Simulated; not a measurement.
## A self-consistent single point of AlGaN₂ (P-4m2, 4 atoms in the cell) with the unnamed code

Method: HSE06, default PAW files made with PBE (plane waves; the unnamed code).

The input file:

Unnamed-code input:
```yaml
crystal:
  lattice:
    - [3.21500500, 0.00000000, 0.00000000]
    - [0.00000000, 3.21500500, 0.00000000]
    - [0.00000000, 0.00000000, 4.52824300]
  atoms:
    - { symbol: Al, position_ang: [1.60750250, 1.60750250, 2.26412150] }
    - { symbol: Ga, position_ang: [0.00000000, 0.00000000, 0.00000000] }
    - { symbol: N, position_ang: [1.60750250, 0.00000000, 3.34302068] }
    - { symbol: N, position_ang: [0.00000000, 1.60750250, 1.18522232] }
basis:
  ecutwfc: 30.9 Ry
kpoints:
  mp_grid: { grid: [5, 5, 4] }
hamiltonian:
  xc: hse06
  pseudopotentials: { kind: paw }
scf:
  occupations: { method: fermi_dirac, width: 0.0037 Ry }
output:
  forces: true
  eigenvalues: true
  stress: true
```

Output, abridged:

```
WARN output.stress: scf.convergence.dr2_threshold = 1e-7 eV (the SCF's general default) is looser than the 4e-10 eV advised for a printed stress (1e-10 eV for …
WARN output.stress: scf.exx.energy_threshold = 1e-6 eV is looser than the 4e-8 eV advised for a stress under a hybrid functional (1e-8 eV for each atom of the …
WARN dft: RAYON_NUM_THREADS=1 ignored (pool sized by the plan → 1); use --threads N
Pseudopotentials: kind: paw
Pseudopotential: Al, paw, valence charge 3
Pseudopotential: Ga, paw, valence charge 13
Pseudopotential: N, paw, valence charge 5
Crystal: 4 atoms, lattice volume = 46.805 Å³
Basis set: ecut = 420.4159175005146 eV, 919 PW (Γ), exchange–correlation on 48×48×64 points (8 copies of the dense FFT grid, shifted against one another)
Bands: 17, of which v1, the nominal top of the filled ones, is band 13 counted from 1 (12 counted from 0)
Symmetry: 8 space group operations
Space group: P-4m2 (ITA 115), of the structure as read, at distance tolerance 3.6e-5 Å
k-points: 18 of 100 (time reversal used)
PAW frozen core: Al, regenerated for the run's functional, and the local potential with it
PAW frozen core: Ga, regenerated for the run's functional, and the local potential with it
PAW frozen core: N, regenerated for the run's functional, and the local potential with it
Initial density: superposition of atomic densities (neutral atoms: chi_scale 0, normalization atom), corrected by the library's trained network
Initial wavefunctions: pseudopotential atomic-orbital guess
Eigensolver: davidson
Functional: x = pbe(κ = 0.804, μ = 0.2195149727645171), c = pbe(β = 0.06672455060314922), warm-up for x = pbe(κ = 0.804, μ = 0.2195149727645171) + 0.25 (exact − pbe) at short range (hse, ω = 0.20786987370883472 Å⁻¹), c = pbe(β = [...]
   [... inner SCF lines left out ...]
SCF 1 stopped early in 2 iterations: F = -5092.057126 eV  dr2 = 7.42e-5
Functional: x = pbe(κ = 0.804, μ = 0.2195149727645171) + 0.25 (exact − pbe) at short range (hse, ω = 0.20786987370883472 Å⁻¹), c = pbe(β = 0.06672455060314922); HSE06 as pw.x's `hse` composes it (authors' and Libxc's form: `xc: wpbeh`)
Exchange kernel: α = 0.2500, screened, ω = 0.2079 Å⁻¹, Wigner–Seitz truncation, v(0) = 1037.6801 eV·Å³, q-mesh 5×5×4, nearest image of the exchange supercell L = 16.08 Å, pair-density grid 18×18×25, without the augmentation charges, whose exchange [...]
SCF 2 stopped early in 6 iterations: F = -5092.899701 eV  dr2 = 3.18e-6
hybrid outer 1: dexx = +1.252e-2 eV, tail = 3.62e-5 eV
Exchange kernel: α = 0.2500, screened, ω = 0.2079 Å⁻¹, Wigner–Seitz truncation, v(0) = 1037.6801 eV·Å³, q-mesh 5×5×4, nearest image of the exchange supercell L = 16.08 Å, pair-density grid 18×18×25, without the augmentation charges, whose exchange [...]
SCF 3 converged in 5 iterations: F = -5092.899434 eV  dr2 = 1.38e-10
hybrid outer 2: dexx = +5.322e-7 eV, tail = 1.36e-8 eV, Δε = 2.63e-3 eV (about 6.15e-5 eV left of the loop's levels), ΔF = 1.74e-4 eV/Å (tail 5.76e-5)
hybrid SCF converged: 2 outer / 11 inner (+2 warm-up), last move |dexx| = 5.32e-7 eV, tail = 1.36e-8 eV
Stability not checked (fock_operator)
Free energy (F): -5092.899434 eV
Frozen-core exchange: fock
Harris-Foulkes:  -5092.899434 eV  (|F-HF|=9.00e-11)
Internal energy: -5092.899434 eV  (E = F + TS)
E sigma→0 (E₀):  -5092.899434 eV
Fermi energy:    8.508568 eV
--- Per-component energies (eV) ---
  E_band       = -70.647828
  E_kinetic    = 400.727050
  E_local      = -2523.223081  (includes V_loc(G=0)·N_el)
  E_nonlocal   = 528.227272
  E_hartree    = 1141.360779
  E_xc         = -184.628352
  E_vxc        = -192.098945  (∫ρ·V_xc dr)
  E_exx        = -79.313898  (= α·E_x^exact, valence–valence)
  E_paw        = -2682.427412  (= ΣΔE_a)
  E_vpaw       = -408.374145  (= ΣTr[D̂ρ^β])
  E_aug_tail   = 0.000106  (compensation charges beyond the density's cutoff)
  E_ewald      = -1693.644999
  E_core_change = 0.023105  (= ΣΔE_core)
  E_smearing   = -0.000000  (= −TS)
  E_closure    = -0.000005  (closes the sum)
  Σ components = -5092.899434   (vs F -5092.899434, Δ=0.00e0)
--- Forces (eV/Å), atoms counted from 1 ---
  atom   1  Al    -0.00000000     0.00000000     0.00000000
  atom   2  Ga    -0.00000000     0.00000000     0.00000000
  atom   3  N      0.00000000    -0.00000000     0.11966647
  atom   4  N      0.00000000     0.00000000    -0.11966647
  max |Σ_I F_I| component: 1.35e-16 eV/Å
--- Stress (GPa, compression-positive) ---
      -13.005246       0.000000       0.000000
        0.000000     -13.005246      -0.000000
        0.000000      -0.000000     -12.992806
  P = ⅓ Tr σ = -13.0011 GPa (-130.011 kbar)
  The stress holds the Pulay correction. Without it, at fixed plane waves, as pw.x and ABINIT print it: P = -13.3881 GPa
--- Band table (eV; the first three rows and the last of 18) ---
  k-point 0: bands = ["-9.7907", "-9.2222", "-8.5772", "-8.5772", "-8.5142", "-8.4185", "-6.5441", "0.9953", "4.3357", "4.3357", "6.5129", "6.6937", "6.6937", "10.2707", "11.3384", "15.3432", "19.0506"]
  k-point 1: bands = ["-9.6488", "-9.0865", "-8.5794", "-8.5794", "-8.5094", "-8.4184", "-7.0754", "1.6509", "4.6036", "4.6036", "5.3370", "6.3103", "6.3103", "11.5005", "12.1457", "15.6411", "17.9649"]
  k-point 2: bands = ["-9.5471", "-8.7332", "-8.5816", "-8.5816", "-8.4708", "-8.4184", "-7.7920", "2.6929", "3.9925", "5.1011", "5.1011", "5.7019", "5.7019", "12.9101", "13.1186", "15.6899", "16.9591"]
  k-point 17: bands = ["-9.2306", "-9.1789", "-8.5403", "-8.4900", "-8.4285", "-6.5724", "-6.4868", "1.2791", "1.8573", "2.7767", "3.0073", "4.4390", "4.6244", "14.2363", "14.2893", "16.0477", "17.7216"]
```

The run converged, with 13 iterations in all over 3 SCF loops.

The starting cell comes from a database of computed structures (which also holds hypothetical and non-ambient phases and stackings), without a prior relaxation at this level. Its lattice was rescaled by a random factor within 2.5 % of one. With a pressure of about -13 GPa the cell is away from its equilibrium volume at this level. The unnamed code's pressure includes its estimate of the finite-basis (Pulay) stress.

Cost on one core of a shared machine: roughly 40 s.
